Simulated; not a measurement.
## Short convergence ladders for TlPdF3 (P1, 5 atoms in the cell)

```yaml
crystal:
  lattice:
    - [4.29269, 0.00000, 0.00000]
    - [0.01633, 4.29273, 0.00000]
    - [0.00345, 0.03399, 4.29343]
  atoms:
    - { symbol: Tl, position: [0.99900, 0.99800, 0.00504] }
    - { symbol: Pd, position: [0.50009, 0.49781, 0.48724] }
    - { symbol: F, position: [0.00007, 0.49642, 0.48572] }
    - { symbol: F, position: [0.50151, 0.49987, 0.98714] }
    - { symbol: F, position: [0.49931, 0.99780, 0.48651] }
```

Base method: PBEsol, default PAW files made with PBE (plane waves).

Base settings: basis.ecutwfc = 420 eV; kpoints.mp_grid.grid = 6 6 6; hamiltonian.xc = pbesol; hamiltonian.pseudopotentials = {kind: paw} (the program's default PAW files); scf.occupations.method = gaussian; scf.occupations.width = 0.1 eV.

The count of work is k-points × plane waves × bands × iterations; it is no time. Core times come from one kind of shared machine, to one figure; runs under 30 s give none.

**The k-point mesh**

The second cell is the first with its lattice scaled by 0.98.

Only quantities that move along the ladder and can be compared are tabulated.

| kpoints.mp_grid.grid | free energy less the last step's (meV/atom) | energy of the compressed cell less the first (meV/atom) | pressure (GPa) | largest difference of a force vector from the last step's (eV/Å) | count of work / last | core time / last (rough) |
|---|---|---|---|---|---|---|
| 2 2 2 | -76.30 | -2.23 | -2.81 | 0.023 | 0.0092 | – |
| 4 4 4 | 20.66 | 3.73 | -1.81 | 0.008 | 0.069 | – |
| 6 6 6 | 2.06 | 1.78 | -2.11 | 0.000 | 0.15 | – |
| 7 7 7 | -1.73 | 1.53 | -2.16 | 0.000 | 0.23 | 0.2 |
| 9 9 9 | 0.75 | 1.68 | -2.13 | 0.001 | 0.49 | 0.5 |
| 10 10 10 | 1.45 | 1.75 | -2.12 | 0.001 | 0.68 | 0.6 |
| 12 12 12 | 0.00 | 1.60 | -2.15 | 0.000 | 1.0 | 1 |

Coarsest kpoints.mp_grid.grid that holds the energy of the compressed cell less the first within 1 meV/atom of the last step, with all finer ones: 6 6 6, at 0.15 of the last step's count of work; the step before is off by 2.1 meV/atom.

Coarsest kpoints.mp_grid.grid that holds the forces within 0.01 eV/Å of the last step, with all finer ones: 4 4 4, at 0.069 of the last step's count of work; the step before is off by 0.023 eV/Å.

Coarsest kpoints.mp_grid.grid that holds the free energy within 5 meV/atom of the last step, with all finer ones: 6 6 6, at 0.15 of the last step's count of work; the step before is off by 21 meV/atom.

**The k-point mesh at a smearing width of 0.05 eV**

In this ladder: scf.occupations.width = 0.05 eV.

Only quantities that move along the ladder and can be compared are tabulated.

| kpoints.mp_grid.grid | free energy less the last step's (meV/atom) | pressure (GPa) | largest difference of a force vector from the last step's (eV/Å) | count of work / last | core time / last (rough) |
|---|---|---|---|---|---|
| 3 3 3 | -32.04 | -2.56 | 0.004 | 0.022 | – |
| 4 4 4 | 23.82 | -1.81 | 0.008 | 0.078 | – |
| 5 5 5 | 6.22 | -2.09 | 0.001 | 0.073 | – |
| 7 7 7 | -1.42 | -2.16 | 0.000 | 0.17 | 0.2 |
| 10 10 10 | 1.94 | -2.13 | 0.001 | 0.51 | 0.5 |
| 12 12 12 | 0.00 | -2.15 | 0.000 | 1.0 | 1 |

Coarsest kpoints.mp_grid.grid that holds the pressure within 0.1 GPa of the last step, with all finer ones: 5 5 5, at 0.073 of the last step's count of work; the step before is off by 0.33 GPa.

Coarsest kpoints.mp_grid.grid that holds the free energy within 5 meV/atom of the last step, with all finer ones: 7 7 7, at 0.17 of the last step's count of work and about 0.2 of the last step's time; the step before is off by 6.2 meV/atom.

Coarsest kpoints.mp_grid.grid that holds the forces within 0.005 eV/Å of the last step, with all finer ones: 5 5 5, at 0.073 of the last step's count of work; the step before is off by 0.008 eV/Å.

**The width of Methfessel-Paxton smearing**

In this ladder: kpoints.mp_grid.grid = 10 10 10; scf.occupations.method = methfessel_paxton.

Narrow widths need finer meshes than wide ones, so the last steps can hold mesh noise.

Only quantities that move along the ladder and can be compared are tabulated; pressure and forces are left out, as mesh noise rules them at narrow widths.

| scf.occupations.width | free energy less the last step's (meV/atom) | core time / last (rough) |
|---|---|---|
| 1 eV | 20.30 | 1 |
| 0.5 eV | -0.49 | 0.8 |
| 0.3 eV | -0.91 | 1.0 |
| 0.1 eV | 0.00 | 1 |

Widest scf.occupations.width that holds the free energy within 2 meV/atom of the last step, with all finer ones: 0.5 eV; the step before is off by 20 meV/atom.

On the base run: the starting cell comes from a database of computed structures (which also holds hypothetical and non-ambient phases and stackings), without a prior relaxation at this level. Its lattice was rescaled by up to half a per cent. One atom was moved a little off its site on purpose. Spin polarisation is off and no magnetic state was tried, though Pd²⁺ (d⁸) in an octahedron of fluorine can carry a moment: the ladders hold for the non-magnetic metallic state, which need not be the ground state. The program's pressure includes its estimate of the finite-basis (Pulay) stress.

Left out of this page: 2 runs of the series outside the window shown, repeating another row's setting, or not comparable.

Keys are those of the program.
